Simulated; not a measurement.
This concerns the energy of the reaction as written. Reaction: cell B → cell A + C3H7 (gas). Negative: the products are lower in energy.

Cell A: a slab of Cu (fcc, Fm-3m) cut along (111), 46 atoms, hexagonal cell of 7.70 Å (51.3 Å²), symmetry P3m1 within 0.02 Å, 10.0 Å thick under 16 Å of vacuum, in-plane vectors held at the crystal's; planes from bottom to top: Cu9 × 5 | S, its two faces unlike (dipole correction applied); added, foreign or displaced atoms, above the top plane: S bound to 3 Cu at 2.22 Å; spin state with PBE: run without spin, k-point mesh 6×6×1.
```
Cu45S
1.0
    7.70007     0.00000     0.00000
    3.85004     6.66846     0.00000
    0.00000     0.00000    26.12798
Cu S
45 1
Cartesian
  6.41682   0.74089   8.04233
  7.70007   5.92282  10.10886
  5.13426   4.44372  12.18922
  2.56306   2.96585  14.27096
  7.70007   1.55380  16.41888
  7.70007   2.96310   8.02983
  5.13156   1.48293  10.10850
  6.41883   6.66866  12.18922
  3.85004   5.19539  14.27928
  8.97851   3.70753  16.31996
  8.98399   5.18691   8.02983
  6.42080   3.70705  10.10886
  3.85004   2.22282  12.19065
  1.27571   0.73653  14.27928
 10.20448   5.89156  16.41888
  1.28326   0.74089   8.04233
 10.26450   5.92621  10.11427
  7.70007   4.44564  12.20562
  5.13701   2.96585  14.27096
  2.58447   1.49214  16.33705
  2.56726   2.96343   8.02927
  7.70007   1.48449  10.11427
  8.98131   6.66866  12.18922
  6.39752   5.19767  14.28010
  3.85004   3.68417  16.33705
  3.85004   5.18668   8.04233
  8.97935   3.70705  10.10886
  6.41550   2.22454  12.18922
  3.85004   0.73675  14.27096
  5.19567   5.89156  16.41888
  3.85004   0.74160   8.02927
  5.13564   5.92621  10.11427
  2.56581   4.44372  12.18922
  7.70007   2.94159  14.28010
  5.11560   1.49214  16.33705
  5.13281   2.96343   8.02927
  2.56851   1.48293  10.10850
  3.85004   6.66846  12.18590
  9.00262   5.19767  14.28010
  6.42164   3.70753  16.31996
  6.41616   5.18691   8.02983
  3.85004   3.70260  10.10850
  1.28457   2.22454  12.18922
  6.42436   0.73653  14.27928
  7.70007   5.92185  16.31996
  0.00000   0.00000  18.00509
```

Cell B: a slab of Cu (fcc, Fm-3m) cut along (111), 56 atoms, hexagonal cell of 7.70 Å (51.3 Å²), symmetry P1 within 0.02 Å, 13.9 Å thick under 16 Å of vacuum, in-plane vectors held at the crystal's; planes from bottom to top: Cu9 × 5 | S | C3H7, its two faces unlike (dipole correction applied); added, foreign or displaced atoms, above the top plane: C3H7S bound through S to 3 Cu at 2.26–2.35 Å; spin state with PBE: run without spin, k-point mesh 6×6×1.
```
Cu45C3H7S
1.0
    7.70007     0.00000     0.00000
    3.85004     6.66846     0.00000
    0.00000     0.00000    29.93374
Cu C S H
45 3 1 7
Cartesian
  6.37649   0.80421   8.04715
  7.65830   5.98970  10.12249
  5.09259   4.51177  12.19341
  2.52389   3.03220  14.26578
  7.64046   1.63619  16.39909
  7.66001   3.02982   8.03907
  5.09191   1.54773  10.11716
  6.37271   6.73686  12.20230
  3.81128   5.26219  14.28706
  8.94277   3.77077  16.33212
  8.94308   5.25202   8.04425
  6.38113   3.77223  10.11753
  3.80973   2.28843  12.19717
  1.22681   0.79698  14.31143
 10.17525   5.96182  16.41021
  1.24270   0.80475   8.04602
 10.22654   5.99419  10.12238
  7.66009   4.51346  12.21919
  5.09553   3.03270  14.26645
  2.54009   1.55620  16.33200
  2.52642   3.02918   8.04324
  7.66005   1.54956  10.11971
  8.94414   6.73573  12.19646
  6.35684   5.26173  14.28781
  3.80605   3.73711  16.32735
  3.80913   5.25314   8.05100
  8.93828   3.77062  10.12058
  6.37597   2.28829  12.19518
  3.80867   0.80183  14.26775
  5.16452   5.93174  16.42635
  3.80964   0.80567   8.04332
  5.09426   5.99378  10.12212
  2.52771   4.51229  12.19371
  7.65913   3.01498  14.27921
  5.06450   1.55933  16.33045
  5.09245   3.02891   8.04345
  2.52703   1.54774  10.11775
  3.81049   6.73580  12.19792
  8.96558   5.26357  14.28713
  6.37763   3.76710  16.33340
  6.37666   5.25219   8.04127
  3.80959   3.76905  10.11800
  1.24310   2.28484  12.20128
  6.38507   0.80225  14.29097
  7.66516   5.98957  16.32836
  7.84698   1.29673  21.16136
  0.47669  -0.16354  20.85493
  3.47468   5.89611  19.74854
 -0.02733   0.00267  18.08545
  8.47361   1.67968  21.97835
  8.01255   1.93366  20.28188
  6.79454   1.40977  21.46142
  4.17151   5.88962  21.75790
  1.54064  -0.26756  20.59081
 10.10034   6.04365  19.92579
  3.66919   4.82427  19.61532
```

Reference: an isolated C3H7 molecule (doublet) in a box of 15 × 14 × 14 Å.
```xyz
10

C     -1.0539     0.5077     0.0333
C      0.0272    -0.5544    -0.1752
C      1.4036    -0.0852     0.1219
H     -2.0539     0.1128    -0.1895
H     -0.8814     1.3765    -0.6169
H     -1.0577     0.8646     1.0728
H     -0.2087    -1.4423     0.4469
H     -0.0207    -0.9392    -1.2116
H      2.2665    -0.7166    -0.0853
H      1.5792     0.8761     0.6035
```

All numbers come from an electronic-structure code, plane waves with PAW, the program's default PAW set, cutoff 420 eV, 500 eV for r2SCAN. The structures are at rest with PBE, within the held lattices; other levels are single points on them. Neutral cells; Fermi-Dirac smearing of at most 0.10 eV in the solids, energies taken to zero width. The lattices are those relaxed with PBE, so at other levels the solids can be strained, which adds to the spread. Larger cells are relaxed from a start prepared with the learned potential CHGNet, on a coarser mesh till forces fall under 0.03 eV/Å, which some starts already meet. A dispersion term (D3(BJ), or D4 for r2SCAN) was computed beside these levels and is taken off wherever the name lacks it. The PAW files were made for PBE and serve at the other functionals too. Space groups of crystals are read within 0.01 Å. No zero-point or thermal terms. The structures are the rest points that the relaxations reached, not proven lowest. No Hubbard U is applied. Values are for these cell sizes. Cell A has symmetry P3m1 within 0.02 Å and got no random move, so less symmetric positions, which may lie lower, weren't tried.

Problem. What value does r2SCAN give?

Solution. 1.14 eV, for cell B → cell A + C3H7 (gas).

Problem. What do the other levels give, and how wide is the spread?

Solution. 
```
Method  value (eV)  less r2SCAN
------  ----------  -----------
PBE           1.21         0.07
```

The levels shown span 0.07 eV, from r2SCAN (1.14) to PBE (1.21).
